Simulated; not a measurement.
```yaml
crystal:
  lattice:
    - [4.04515, 0.00000, 0.00000]
    - [-2.02258, 3.50321, 0.00000]
    - [0.00000, 0.00000, 33.15371]
  atoms:
    - { symbol: Al, position: [0.00000, 0.00000, 0.00002] }
    - { symbol: As, position: [0.00000, 0.00000, 0.07507] }
    - { symbol: Al, position: [0.66667, 0.33333, 0.10001] }
    - { symbol: As, position: [0.66667, 0.33333, 0.17479] }
    - { symbol: Al, position: [0.33333, 0.66667, 0.19995] }
    - { symbol: As, position: [0.33333, 0.66667, 0.27497] }
    - { symbol: Al, position: [0.66667, 0.33333, 0.30011] }
    - { symbol: As, position: [0.66667, 0.33333, 0.37513] }
    - { symbol: Al, position: [0.33333, 0.66667, 0.40008] }
    - { symbol: As, position: [0.33333, 0.66667, 0.47486] }
    - { symbol: Al, position: [0.00000, 0.00000, 0.50002] }
    - { symbol: As, position: [0.00000, 0.00000, 0.57507] }
    - { symbol: Al, position: [0.33333, 0.66667, 0.60001] }
    - { symbol: As, position: [0.33333, 0.66667, 0.67479] }
    - { symbol: Al, position: [0.66667, 0.33333, 0.69995] }
    - { symbol: As, position: [0.66667, 0.33333, 0.77497] }
    - { symbol: Al, position: [0.33333, 0.66667, 0.80011] }
    - { symbol: As, position: [0.33333, 0.66667, 0.87513] }
    - { symbol: Al, position: [0.66667, 0.33333, 0.90008] }
    - { symbol: As, position: [0.66667, 0.33333, 0.97486] }
```

Computed with PBE (plane waves to 420 eV, PAW). Spin–orbit coupling is left out; PBE gaps are too small against experiment. Its k-point mesh 9×9×2, Fermi–Dirac width 0.01 eV.

Task: Which polytype is this, and how does it compare with the cubic form?

Result: AlAs 10H (hchhchchhc), stacking ACBCBABCBC, hexagonality 60 %, space group P6_3mc (a stacking that need not occur in nature); +3.1 meV/atom against 3C, layer spacing over a = 0.8196 (ideal 0.8165).
